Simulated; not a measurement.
Here is the system:

End structure of the (110) surface of silicon, from a spin-polarised start, no caps (bottom of the slab: built like the top, H on every dangling bond, free):

```xyz
18
Lattice="3.8679 0.0000 0.0000 0.0000 5.4700 0.0000 0.0000 0.0000 31.0000" Properties=species:S:1:pos:R:3 pbc="T T T"
Si     0.0000    -0.0127     9.3577
Si     1.9339     4.1152     9.3577
Si     1.9339     2.7338    11.2732
Si     0.0000     1.3687    11.2732
Si     0.0000    -0.0003    13.2039
Si     1.9339     4.1028    13.2039
Si     1.9339     2.7350    15.1372
Si     0.0000     1.3675    15.1372
Si     0.0000     0.0000    17.0711
Si     1.9339     4.1025    17.0711
Si     1.9339     2.7310    19.0087
Si     0.0000     1.3715    19.0087
Si     0.0000    -0.0175    20.9327
Si     1.9339     4.1200    20.9327
Si     1.9339     2.6627    22.7448
Si     0.0000     1.4398    22.7448
H      0.0000     0.8576     8.1308
H      1.9339     3.2449     8.1308
```

Model: 18-atom slab, 14.7 Å thick at the start with caps and adatoms, 7x5x1 mesh, Fermi-Dirac 0.025 eV, dipole correction, 4 atoms held, the rest relaxed; symmetry of the start imposed; spin-polarised from one start with parallel moments (other orders not tried), ending with about 0.9 μB a cell, a value that depends on the mesh; orders that need a larger cell were not tried, no spin-orbit, no U. The slab shows no gap on its mesh. It is one candidate, not shown to be the stable structure of the face.

Problem. What work function of the top face does PBE give?

Solution. 4.74 eV
